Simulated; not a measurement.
# PtS: response to strain

Start from PtS (space group P4_2/mmc, No. 131; a = 3.4751 Å, c = 6.0673 Å). Axes: x, y, z lie along a, b, c of the conventional cell.

Strains are applied to the cell and any free atomic positions relax; under biaxial strain the out-of-plane vector relaxes too.

Computed with an electronic-structure code, PBEsol, PAW, cutoff 420 eV, without spin-orbit coupling.

| biaxial strain, plane normal [001], relaxed out of plane (%) | out-of-plane strain (%) |
|---|---|
| -3 | 2.67 |
| -2.4 | 2.12 |
| -1.8 | 1.58 |
| -1.2 | ? |
| -0.6 | 0.52 |
| 0 | 0.00 |

Task: Fit ε⊥ = −νε + γε² (strains in %) to the rows shown and predict the withheld row.

Result: Least squares on the printed values gives ν = 0.86 (the biaxial Poisson response) and γ = 0.010 (largest residual 0.00 %); this predicts 1.05 %, and the run gives 1.04 %, in agreement.

Whether these cells are dynamically stable was not tested.
